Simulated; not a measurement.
A bare Ta wire along [111], 19 atoms a period, relaxed period 2.796 Å, atoms relaxed at each strain.

```
strain  energy (meV a period)  axial force (nN)
------  ---------------------  ----------------
-0.015                  +50.8             -3.77
+0.015                  +44.4             +3.16
```

Level of theory: PBE (plane waves to 420 eV, PAW). Mesh 1×1×22. No spin polarisation, so a magnetic state wasn't tested. Isolated but for its images some 11 Å away. An idealised model, cut from the bulk lattice. Symmetry and one short period hold its shape; lower forms weren't sought. Values not marked SOC lack spin–orbit coupling. Buckling under compression is shut out by symmetry and the short period. Energies are free energies at a Fermi–Dirac width of 0.05 eV, from the unstrained cell.

Largest distance between nuclei across the axis 10.5 Å.

Question: Work out the axial stiffness dF/dε in two ways, and what it means for a modulus.

Answer: From the forces: (+3.16 − (-3.77))/0.030 = 231 nN. From the energies: (E₊ + E₋)/(ε² c) = 0.0952 eV/(0.015² × 2.796 Å) = 151.3 eV/Å = 242 nN. The two agree to within 5 %. A modulus needs an area, which is a convention at this size: a disc as wide as the nuclei (10.5 Å) gives 267 GPa, one 2.5 Å wider 174 GPa.
